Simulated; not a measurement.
Surface energy of the (110) surface of bcc Nb in its 1x1 cell, outermost plane spacing 2.34 Å in the ideal cut, worked from total energies, which count from the potentials' own zero.

Method: PBE (plane waves to 420 eV, PAW).

Slab: 5 atoms, 9.4 Å thick at the start (thin: gaps and levels are the slab's own); k 14x14x1, smearing 0.1 eV, dipole-corrected; all atoms relaxed; start symmetry kept, larger cells not searched; no spin, no spin-orbit, no U.

```tsv
quantity	value
slab, Nb5	-22759.3966 eV
bulk cell, Nb, on the slab's in-plane mesh	-4552.2823 eV
area of one face	7.751 Å²
```

Task: What surface energy follows, as the mean over the slab's two faces?

Result: the slab holds N = 5 bulk cells, so E(slab) − N·E(bulk) = 2.015 eV. Divided by 2A = 15.50 Å² this is 130.0 meV/Å², and with 1 eV/Å² = 16.02 J/m², γ = 2.08 J/m².
